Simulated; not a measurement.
A structure of (Al,Mg,Si)N alloy cell Al6MgN8Si (wurtzite start) off equilibrium:

```yaml
crystal:
  lattice:
    - [1.57133, -8.15364, -5.02877]
    - [-1.56950, 8.15410, -5.02893]
    - [7.84304, 2.71617, 5.02730]
  atoms:
    - { symbol: Al, position: [0.58370, 0.24920, 0.33506] }
    - { symbol: Si, position: [0.33628, 0.37940, 0.20978] }
    - { symbol: Al, position: [0.83533, 0.87687, 0.21072] }
    - { symbol: Al, position: [0.33397, 0.87647, 0.70807] }
    - { symbol: Al, position: [0.58081, 0.49643, 0.58362] }
    - { symbol: Al, position: [0.08629, 0.00286, 0.58509] }
    - { symbol: Al, position: [0.33338, 0.62785, 0.45739] }
    - { symbol: Al, position: [0.82765, 0.11995, 0.45510] }
    - { symbol: Al, position: [0.08350, 0.75345, 0.33459] }
    - { symbol: Si, position: [0.57720, 0.99525, 0.08143] }
    - { symbol: Al, position: [0.33752, 0.12666, 0.95821] }
    - { symbol: Al, position: [0.58356, 0.75021, 0.83286] }
    - { symbol: Mg, position: [0.08134, 0.24653, 0.83273] }
    - { symbol: Al, position: [0.82840, 0.37378, 0.70237] }
    - { symbol: Mg, position: [0.08591, 0.50156, 0.08367] }
    - { symbol: Al, position: [0.83431, 0.62710, 0.95931] }
    - { symbol: Al, position: [0.16865, 0.99971, 0.16673] }
    - { symbol: Al, position: [0.91304, 0.12387, 0.03901] }
    - { symbol: Al, position: [0.42203, 0.62312, 0.04268] }
    - { symbol: Al, position: [0.91425, 0.63056, 0.54300] }
    - { symbol: Al, position: [0.17233, 0.25503, 0.41873] }
    - { symbol: Al, position: [0.66754, 0.74930, 0.41764] }
    - { symbol: Mg, position: [0.91571, 0.37215, 0.28920] }
    - { symbol: Al, position: [0.41522, 0.87730, 0.29326] }
    - { symbol: Si, position: [0.67096, 0.50592, 0.17086] }
    - { symbol: Si, position: [0.15946, 0.75022, 0.90933] }
    - { symbol: Al, position: [0.91349, 0.87074, 0.79140] }
    - { symbol: Mg, position: [0.16716, 0.49877, 0.66723] }
    - { symbol: Al, position: [0.66970, 0.00210, 0.66820] }
    - { symbol: Al, position: [0.41358, 0.12252, 0.54147] }
    - { symbol: Al, position: [0.66877, 0.24636, 0.91788] }
    - { symbol: Al, position: [0.42031, 0.37601, 0.79488] }
    - { symbol: N, position: [0.39236, 0.06246, 0.33249] }
    - { symbol: N, position: [0.15874, 0.19349, 0.20552] }
    - { symbol: N, position: [0.65043, 0.67976, 0.20971] }
    - { symbol: N, position: [0.14250, 0.70549, 0.72036] }
    - { symbol: N, position: [0.39634, 0.30891, 0.58525] }
    - { symbol: N, position: [0.89188, 0.81369, 0.58466] }
    - { symbol: N, position: [0.15948, 0.43666, 0.45429] }
    - { symbol: N, position: [0.63686, 0.92638, 0.45277] }
    - { symbol: N, position: [0.87827, 0.56968, 0.32872] }
    - { symbol: N, position: [0.38313, 0.81006, 0.06934] }
    - { symbol: N, position: [0.15013, 0.93140, 0.96028] }
    - { symbol: N, position: [0.41438, 0.56595, 0.84881] }
    - { symbol: N, position: [0.87797, 0.03903, 0.83457] }
    - { symbol: N, position: [0.63753, 0.18460, 0.70740] }
    - { symbol: N, position: [0.88045, 0.29282, 0.06648] }
    - { symbol: N, position: [0.65009, 0.43936, 0.97593] }
    - { symbol: N, position: [0.48406, 0.32372, 0.17013] }
    - { symbol: N, position: [0.25693, 0.44290, 0.06427] }
    - { symbol: N, position: [0.71425, 0.93429, 0.04812] }
    - { symbol: N, position: [0.22523, 0.93435, 0.54219] }
    - { symbol: N, position: [0.47519, 0.54994, 0.40743] }
    - { symbol: N, position: [0.97777, 0.05978, 0.41407] }
    - { symbol: N, position: [0.23497, 0.70195, 0.30480] }
    - { symbol: N, position: [0.69502, 0.15384, 0.27447] }
    - { symbol: N, position: [0.97644, 0.81440, 0.16422] }
    - { symbol: N, position: [0.48206, 0.05533, 0.92770] }
    - { symbol: N, position: [0.24187, 0.17998, 0.79176] }
    - { symbol: N, position: [0.47743, 0.81207, 0.66987] }
    - { symbol: N, position: [0.94941, 0.29622, 0.65160] }
    - { symbol: N, position: [0.72329, 0.43610, 0.53604] }
    - { symbol: N, position: [0.97970, 0.57755, 0.90403] }
    - { symbol: N, position: [0.72447, 0.68058, 0.79121] }
```

Computed with PBE (plane waves to 420 eV, PAW). No spin–orbit coupling. Its k-point mesh 3×3×3, Fermi–Dirac width 0.01 eV.

**Question.** What forces act on the atoms (eV/Å, in the order given), and what is the pressure?

**Answer.** 
```csv
atom,Fx,Fy,Fz
Al1,-0.055,0.010,0.028
Si2,0.072,-0.091,-0.178
Al3,0.022,-0.090,0.052
Al4,0.046,-0.002,-0.020
Al5,-0.110,-0.133,-0.206
Al6,0.033,-0.012,0.028
Al7,-0.093,0.005,0.087
Al8,0.054,-0.023,-0.101
Al9,-0.108,-0.053,-0.122
Si10,-0.095,0.093,-0.246
Al11,-0.069,-0.041,0.042
Al12,-0.019,0.021,-0.007
Mg13,0.058,-0.025,-0.126
Al14,0.005,-0.080,-0.083
Mg15,0.122,-0.029,0.012
Al16,0.037,0.023,-0.162
Al17,0.115,-0.016,-0.128
Al18,-0.031,0.142,-0.210
Al19,-0.102,-0.175,0.111
Al20,-0.014,0.071,0.056
Al21,0.041,0.110,-0.078
Al22,0.015,-0.139,-0.010
Mg23,-0.099,-0.183,-0.166
Al24,0.022,0.117,-0.088
Si25,-0.057,0.090,0.054
Si26,0.051,0.032,-0.216
Al27,-0.106,-0.011,-0.145
Mg28,-0.027,-0.101,-0.100
Al29,0.011,0.018,-0.037
Al30,-0.061,0.000,-0.152
Al31,0.199,-0.065,-0.007
Al32,-0.060,0.147,0.043
N33,0.045,0.089,0.073
N34,-0.067,0.062,0.060
N35,0.029,0.157,-0.005
N36,-0.130,-0.238,0.123
N37,0.086,0.025,0.149
N38,0.065,0.050,0.045
N39,-0.003,0.273,0.239
N40,0.006,-0.121,0.066
N41,0.136,-0.200,0.024
N42,-0.064,-0.109,0.056
N43,-0.016,0.031,0.120
N44,-0.221,0.069,0.322
N45,0.085,-0.046,-0.094
N46,0.026,0.122,0.031
N47,0.104,0.144,-0.071
N48,0.035,-0.187,-0.025
N49,0.021,0.139,0.111
N50,-0.165,0.113,0.055
N51,0.138,-0.022,-0.053
N52,-0.033,0.011,0.162
N53,0.034,0.145,0.031
N54,0.087,0.148,0.018
N55,-0.102,-0.075,0.238
N56,0.123,-0.019,-0.192
N57,-0.001,0.102,0.032
N58,-0.008,-0.019,0.012
N59,-0.116,0.120,0.076
N60,-0.162,-0.055,0.142
N61,0.117,-0.079,-0.077
N62,0.152,-0.083,0.111
N63,0.056,-0.205,0.172
N64,-0.058,0.052,0.122
```

Pressure: 0.21 GPa.
